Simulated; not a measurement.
Cell and atoms of molten Mo$_{54}$S$_{108}$: The frame is taken from the liquid, at a set temperature of 2300 K (mean kinetic temperature of the stretch 2297 K), run with the CHGNet potential and a short-range wall. The volume is set by the preparation, not predicted. It is a model cell: composition and starting density were chosen by hand, and all elements were melted together. Levels lie close to the Fermi energy in this frame, and no moments were tried. The stretch lasted under a few ps.

```
MoS2
1.0
   16.32514     0.00000     0.00000
    0.00000    16.32514     0.00000
    0.00000     0.00000    16.32514
Mo S
54 108
Cartesian
  1.66270   1.55169   9.03843
 11.43329   6.52080   3.30543
  0.75332   6.36909   0.35538
 16.15410   8.40274  13.43010
 12.50481  11.20582  12.89008
  3.14651  14.37007   6.96184
 12.47384  11.38882  10.16220
  0.39820  14.64099   7.80262
  5.45447   3.37137  16.19907
  2.18817   0.80352   6.21495
 12.98652   3.89596   2.79677
 10.60527   3.98235   8.06632
  9.17767   4.02073  12.79512
 11.96930   5.15056  12.78696
  1.16041  12.27118   6.68136
  1.88751   8.58581   9.41769
  0.94805   1.43302   0.01670
  4.35798   0.58057   8.12993
 15.69747  14.20484   4.84834
  1.60112   6.55376   3.90065
  4.68273  13.52831   1.43886
 10.80735   0.87049   9.11143
 12.69284   8.33839  12.64756
  5.83457  16.25773   0.69939
  9.63492   0.44424   6.49342
 15.08431   3.52321   1.52547
  6.75828   1.35649  12.70421
  6.90233  14.23464  15.85192
 10.96499   2.92933  11.09432
 11.18894   0.12337   1.18277
  9.69561   1.54981   3.75973
  3.49077   0.86543  16.03040
  4.30484   7.68063  10.39918
  9.17032   3.47027   5.61751
 12.73516   2.21650   0.66935
  3.04674   7.14390   7.35596
  8.79174   1.12374  10.81810
  4.17404   6.36008   4.83923
 10.67249  11.59813   4.25712
  4.12882  11.17465   2.21741
 14.80723   6.13505   2.66433
  6.34135  16.16652  10.08960
  2.35621   8.44583  12.17212
 12.50453  14.19926   9.15932
  7.03308  14.83165  13.15520
  3.07587   8.67710   2.64823
 14.63248   6.19743  13.24917
 10.19792  15.11455   3.90391
  6.07125  15.02572   7.30405
 14.78104  12.76182   8.12742
 12.83730  13.07400   3.66527
 14.24678   3.91214  14.78290
 12.87064  14.27888   6.17258
 15.71590   8.08471  10.74117
  0.40057   4.71034   2.54004
  0.25807  10.80269   7.87781
 11.62642   0.65710  15.07646
  8.58851   3.73186  10.43067
 15.00042  14.02122   2.79530
  4.96671   0.26443   6.02905
  5.28427   7.68437   6.36561
  4.50654   1.85457  13.80222
  5.60489   1.89727  10.14896
  8.45116  15.81382  15.48880
  7.42884   2.71069   4.18945
  6.49212   5.61980  15.93647
 11.38301   3.48587  14.23369
  5.63338   5.17530   6.42185
  4.05182   8.94510   8.27340
  0.66009   9.96046  11.32261
 10.92793   2.44090   1.98945
 10.94935   8.75760   4.06496
  0.02669   0.19786   5.94849
  1.72651   7.83283  14.56387
  2.62059   6.39877   9.32570
 10.96238   7.83107   1.58950
  8.19719  15.12632  11.27776
 11.08947   1.90542   5.73043
  1.53110  13.74346   4.86904
  0.55145   2.43535   7.06439
  0.24318   6.36888  12.01186
  2.07179  13.62953   8.75375
 12.31663   6.74772  14.28841
  3.24596   6.40016  12.19938
  0.90356   2.05507   2.03160
  3.34584   2.67283   7.84305
 14.17680   9.68812  14.11639
  2.86593  12.05639   0.80396
  3.82207   6.20567   2.58424
  4.89426  12.79473   3.48847
 12.39411  12.71790   7.67750
  9.91768  14.49777   1.66129
  4.57092   9.20333   0.95220
  3.68617  15.83287   1.77033
 12.24276  15.18154  15.85830
  8.70735   2.50635   7.86599
  9.30017   1.75549  13.08053
  7.84104   4.00583  14.66224
  4.97905   9.37946   3.37622
 15.45195   6.21668   4.89953
  6.71412   7.24581  10.46813
 13.66636   6.64482  11.10803
  0.19242  11.09437   4.00046
 14.95386   1.74408  15.65602
 15.18092   7.47326  15.65788
  6.85752   3.57245  12.85587
 10.81024  12.35970  14.36157
  1.99963   2.72569  15.11943
  4.15036   2.39664   1.26925
  0.69034   7.32035   7.09781
 10.87437  13.21931   5.38509
  9.96705   6.31843  12.19429
  1.42319   3.11379  10.64283
  3.96689   4.69437  14.66415
  1.77792  15.84103  15.16289
 13.20539   4.81693   0.51529
 14.07596   1.79149   2.54453
 11.30666  11.89281   2.11081
 12.91917   5.25459   4.63939
 10.05619  12.49394  10.26588
 14.21781  12.82103  10.54277
 13.35963   7.79971   2.14594
  8.14979  15.61855   5.13507
 10.04744   5.66123   6.52060
  2.73219   8.34832   5.07798
  3.14994  11.64026   7.92553
  5.51633   5.57605  10.01996
  8.49681  11.58309   4.09095
  5.09413  15.62061  12.00067
 10.02767   4.91343   3.13186
  2.05917  10.76189   3.77795
 12.49435  15.27102   4.08479
  3.34380   6.30392  15.84790
  0.72696   8.15284   1.85808
  6.24110  11.81209   0.83647
  5.03818  15.35903  15.04303
 14.02099   4.01992  12.22299
 11.33766  13.62822  11.28095
 12.40707   2.59725   8.82914
  7.06343  14.93420   1.83499
  4.10368   9.79734  11.40006
  6.44195   1.66807  15.37825
 11.24195  15.48491   7.44820
  0.48587  16.06762   9.99635
 14.41686  12.44116   5.66601
 15.96309   6.91547   8.61477
  2.15823   5.09638   5.72505
 10.79123   5.49751   9.95162
 12.31475   9.87232   4.85080
  5.18240  14.08214   9.21255
  5.17007  12.99781   6.15084
 14.18679  10.53998  11.51263
  6.60376   5.53687   4.63938
  8.61283  16.00040   8.73553
 11.32757   9.38183  10.94098
  5.77601  12.90035  14.54325
 14.50345  15.15427   8.36111
 10.08386  10.92859  13.17058
 16.22864   4.48602  15.70206
 13.53096  10.25619   8.25384
 11.40461   0.77515  11.59096
  7.15240  13.25462   7.05298
```

Level of theory: PBE-D3(BJ), scalar-relativistic without spin-orbit coupling (plane waves to 420 eV, PAW). Sampling: the zone centre alone; Fermi-Dirac width 0.1 eV; no spin polarisation. One k-point is coarse where levels lie close to the Fermi energy, as here: forces can move by some tenths of an eV/Å on a denser mesh.

Q: What static pressure (without the ions' kinetic part) does the frame have on this sampling and cutoff?

A: -0.76 GPa

Q: Give the forces on the atoms.

A: 
```tsv
atom	Fx	Fy	Fz
Mo1	-1.83	1.16	0.76
Mo2	0.53	0.41	-0.36
Mo3	0.74	0.37	0.21
Mo4	-0.71	0.17	0.46
Mo5	-1.35	-2.07	-0.13
Mo6	2.11	0.41	-1.07
Mo7	-1.19	0.87	-1.52
Mo8	-0.92	2.08	-0.55
Mo9	-0.67	3.15	-2.66
Mo10	1.88	0.39	2.26
Mo11	-0.86	0.40	0.01
Mo12	-0.75	-0.25	2.06
Mo13	0.68	1.98	-1.41
Mo14	0.08	-0.55	-1.01
Mo15	1.17	2.75	-0.60
Mo16	-1.86	-0.20	-0.32
Mo17	-3.02	-2.75	-1.05
Mo18	-1.45	0.40	3.65
Mo19	-0.92	0.14	1.23
Mo20	-0.76	-0.30	-1.31
Mo21	0.47	1.81	-1.91
Mo22	-0.32	1.03	1.46
Mo23	1.50	0.08	-0.55
Mo24	-1.32	3.42	-0.31
Mo25	-2.86	0.45	1.37
Mo26	1.79	0.16	-3.42
Mo27	-2.10	-2.31	-0.01
Mo28	-0.04	-1.07	2.38
Mo29	-0.92	1.17	-2.95
Mo30	-0.33	-0.75	-0.49
Mo31	-0.95	-0.80	1.38
Mo32	0.31	-0.80	-3.23
Mo33	0.48	-1.66	-0.44
Mo34	-0.10	-0.19	0.58
Mo35	1.74	-0.76	-2.15
Mo36	0.73	0.49	-3.19
Mo37	1.74	0.55	0.30
Mo38	-0.66	-1.27	0.81
Mo39	-1.69	-7.74	-4.67
Mo40	0.70	-2.13	1.28
Mo41	-0.81	-0.95	1.72
Mo42	0.11	-1.66	-0.37
Mo43	0.45	0.59	0.24
Mo44	0.13	1.34	3.50
Mo45	-1.96	0.74	2.22
Mo46	-3.85	-3.47	0.17
Mo47	-0.84	-0.55	0.75
Mo48	-0.87	-0.07	-1.14
Mo49	-0.64	0.90	-0.30
Mo50	-0.91	-1.45	-0.59
Mo51	1.16	0.20	0.07
Mo52	-1.81	-0.70	0.36
Mo53	2.68	1.55	0.71
Mo54	-0.73	-0.41	-0.36
S55	2.04	2.34	-0.19
S56	-2.17	-2.62	2.16
S57	0.33	0.39	1.02
S58	1.56	-1.63	1.08
S59	-0.79	-0.14	-1.46
S60	-0.65	0.57	-2.16
S61	0.41	0.06	0.55
S62	-0.40	0.31	0.22
S63	-0.26	0.54	-0.43
S64	-0.18	-0.46	-1.79
S65	2.39	-0.69	0.17
S66	0.16	-1.52	0.53
S67	-0.02	0.55	-0.32
S68	0.24	0.06	-0.54
S69	-0.08	1.52	1.40
S70	0.28	-0.29	0.55
S71	-1.63	-0.59	0.65
S72	-2.07	-0.85	0.28
S73	-1.25	-2.26	-0.49
S74	-0.18	1.07	-0.07
S75	-0.95	-1.91	2.44
S76	-0.21	-0.28	-1.02
S77	1.40	-0.53	0.06
S78	0.95	2.26	-1.90
S79	2.73	0.88	0.29
S80	0.47	-0.75	1.16
S81	0.61	0.00	0.44
S82	0.40	-1.01	1.65
S83	0.47	1.49	1.33
S84	0.75	-0.16	-0.61
S85	0.14	-0.09	2.54
S86	0.49	-0.98	-1.64
S87	-1.40	0.25	0.10
S88	-2.09	2.56	-2.96
S89	-1.04	0.63	-0.28
S90	0.88	1.46	2.15
S91	-0.91	-3.98	-0.45
S92	0.47	0.72	1.23
S93	-0.15	-0.68	-0.71
S94	0.68	-0.53	-0.12
S95	0.05	0.11	0.17
S96	1.07	-0.25	-2.00
S97	-1.26	-2.09	0.36
S98	-0.10	1.37	1.57
S99	4.19	0.53	2.15
S100	1.02	0.56	-1.20
S101	-1.12	-0.36	-0.18
S102	-1.06	1.74	0.02
S103	-1.87	0.23	0.42
S104	-0.78	0.30	0.05
S105	0.56	-0.47	-1.62
S106	-0.81	2.47	0.07
S107	0.63	0.52	0.36
S108	1.42	1.74	-1.22
S109	-0.63	0.36	2.72
S110	2.10	1.99	-2.02
S111	0.17	5.72	3.95
S112	-0.49	-0.77	0.35
S113	0.43	-1.44	-1.40
S114	-0.03	0.14	0.90
S115	-0.44	0.13	1.01
S116	0.07	-0.39	-0.23
S117	-0.91	-1.00	1.01
S118	1.23	0.72	0.37
S119	0.62	0.23	0.49
S120	-0.13	-0.61	-1.22
S121	1.08	1.95	-1.05
S122	1.02	0.55	-0.19
S123	0.85	0.48	-0.58
S124	0.23	-1.70	-0.33
S125	-0.42	-1.10	-0.54
S126	-0.49	0.63	-0.80
S127	0.91	1.06	0.07
S128	-0.13	0.13	0.15
S129	0.96	0.45	0.72
S130	-0.99	-0.47	0.36
S131	2.89	-0.79	-0.27
S132	0.18	2.41	-0.93
S133	-0.06	-1.05	0.23
S134	-0.04	0.01	1.03
S135	0.08	0.94	0.01
S136	-0.14	0.30	-0.51
S137	0.64	-0.24	1.32
S138	0.92	0.10	0.57
S139	-0.31	0.41	0.39
S140	1.05	-1.67	2.09
S141	-0.35	-0.05	0.70
S142	2.24	-2.70	-0.14
S143	0.59	0.28	0.15
S144	0.92	0.05	-1.32
S145	-0.16	-0.07	-0.90
S146	-2.47	-0.26	3.93
S147	1.79	1.11	-0.57
S148	0.94	-1.14	-1.18
S149	1.39	1.47	1.39
S150	-0.45	2.30	0.27
S151	-0.80	0.92	-0.03
S152	0.45	-1.48	-0.50
S153	-0.82	-0.05	0.07
S154	-0.73	0.02	-0.50
S155	0.81	0.32	0.99
S156	0.40	-1.19	-3.13
S157	-1.44	0.25	-1.06
S158	0.81	-0.45	-0.08
S159	-0.18	0.72	-0.76
S160	0.12	0.65	1.08
S161	-0.38	-1.41	-1.57
S162	2.53	-3.22	-0.25
```
(forces in eV/Å)
